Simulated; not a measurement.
This input is the reference run, BAs in the zinc blende structure (space group F-43m, No. 216), computed with DFT with PBE, PAW potentials and a 420 eV plane-wave cutoff, without spin-orbit coupling:

Input:
```yaml
crystal:
  lattice:
    - [0, 2.4046330695, 2.4046330695]
    - [2.4046330695, 0, 2.4046330695]
    - [2.4046330695, 2.4046330695, 0]
  atoms:
    - { symbol: B, position: [0, 0, 0] }
    - { symbol: As, position: [0.25, 0.25, 0.25] }
basis: { ecutwfc: 420, ecutrho_ratio: 4, xc_grid: 2, fft_grid_basis: typed }
kpoints: { mp_grid: { grid: [12, 12, 12] } }
hamiltonian:
  xc: pbe
  dispersion: none
  pseudopotentials: { kind: paw }
scf: { occupations: { method: fermi_dirac, width: 0.05 }, convergence: { dr2_threshold: 0.0000000002 } }
output: { forces: true, stress: true }
checkpoint: { write: state.ck, write_every: 1000 }
```

Question: Write the input for this change: biaxial strain +2.00 %, plane normal [001], relaxed out of plane (Cartesian); in-plane vectors clamped, the third vector and the atoms free.

Answer: 
Input:
```yaml
crystal:
  lattice:
    - [3.4686779934, 0, 0]
    - [0, 3.4686779934, 0]
    - [1.7343389967, -1.7343389967, 2.3805867388]
  atoms:
    - { symbol: B, position: [0, 0, 0] }
    - { symbol: As, position: [0.75, 0.75, 0.5] }
basis: { ecutwfc: 420, ecutrho_ratio: 4, xc_grid: 2, fft_grid_basis: typed }
kpoints: { mp_grid: { grid: [12, 12, 12] } }
hamiltonian:
  xc: pbe
  dispersion: none
  pseudopotentials: { kind: paw }
scf: { occupations: { method: fermi_dirac, width: 0.05 } }
relax: { f_tol: 0.005, max_steps: 50, cell: { stress_tol: 0.01, fix: [a, b, gamma] } }
output: { forces: true, stress: true }
checkpoint: { write: state.ck, write_every: 1000 }
```
This is the input that was run; other choices of cell and start would serve too.

No phonon test of stability was made.
